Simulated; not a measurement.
# A computed series for HgF2: response to strain

Take HgF₂ in the fluorite structure (space group Fm-3m, No. 225; a = 5.5388 Å) as the base. Axes: x, y, z lie along the cube axes.

Strains are applied to the cell and any free atomic positions relax; under biaxial strain the out-of-plane vector relaxes too.

Method: PBEsol (PAW, spin-orbit coupling left out).

Candidates:
(a) biaxial strain −0.42 %, plane normal [111], relaxed out of plane
(b) biaxial strain −0.83 %, plane normal [111], relaxed out of plane
(c) biaxial strain +2.50 %, plane normal [111], relaxed out of plane
(d) biaxial strain +0.83 %, plane normal [111], relaxed out of plane
(e) biaxial strain −2.50 %, plane normal [111], relaxed out of plane

Problem. Order them by out-of-plane strain, highest first.

Solution. (e) biaxial strain −2.50 %, plane normal [111], relaxed out of plane (+4.74 %), (b) biaxial strain −0.83 %, plane normal [111], relaxed out of plane (+1.51 %), (a) biaxial strain −0.42 %, plane normal [111], relaxed out of plane (+0.75 %), (d) biaxial strain +0.83 %, plane normal [111], relaxed out of plane (-1.41 %), (c) biaxial strain +2.50 %, plane normal [111], relaxed out of plane (-4.05 %)

No phonon test of stability was made.
